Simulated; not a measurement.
Start from HfSiO$_{4}$ (space group I4_1/amd, No. 141; a = 6.646 Å, c = 6.015 Å).

The values are results of PBE (PAW, no SOC), earlier PAW set, not measurements.

Before the change:

```
Property              Result
-------------------  -------
Lattice parameter a  6.646 Å
```

One thing is altered: a hydrostatic pressure of 0.3 GPa.

Question: How does this affect the lattice parameter a?

Answer: The lattice parameter a drops by 0.003 Å (6.646 Å → 6.643 Å).

Load acts through the strain it causes; cell and atoms are relaxed under it. Stability against distortions was not tested.
